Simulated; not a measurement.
Consider Al2Cu (space group I4/mcm, No. 140; a = 6.006 Å, c = 4.790 Å).

The other end (x = 1) is Al₂Pt (space group I4/mcm, No. 140; a hypothetical phase, not in the database extracts checked): 16.05 Å³/atom, gap zero; this end may not be an ambient phase.

All numbers come from r2SCAN (plane waves to 500 eV, PAW, no spin-orbit coupling).

Base values:

| Quantity | Result |
|---|---|
| Volume per atom | 14.40 Å³ |

Modification: a fraction x = 0.75 of the Cu sites is given to Pt, ordered in a cell of 12 atoms (starting symmetry P422) and fully relaxed.

Starting cell:

```xyz
12
Lattice="0.0000 0.0000 -4.9231 -6.1730 0.0000 0.0000 0.0000 6.1730 0.0000" Properties=species:S:1:pos:R:3 pbc="T T T"
Al    -5.1912     4.0683    -4.9231
Al    -2.1047     0.9818    -2.4615
Al    -5.1912     2.1047    -2.4615
Al    -2.1047     5.1912    -4.9231
Al    -4.0683     0.9818    -4.9231
Al    -0.9818     4.0683    -2.4615
Al    -4.0683     5.1912    -2.4615
Al    -0.9818     2.1047    -4.9231
Pt     0.0000     0.0000    -3.6923
Pt    -3.0865     3.0865    -1.2308
Pt     0.0000     0.0000    -1.2308
Cu    -3.0865     3.0865    -3.6923
```

What does the calculation give for the volume per atom after the change?

The volume per atom increases by 1.31 Å³ (14.40 Å³ → 15.71 Å³).

Each cell is one ordered arrangement of few atoms, which overstates ordering effects compared with a random alloy. Stability against distortions was not tested. All final runs are without spin polarisation.

The program is a code for electronic structure.
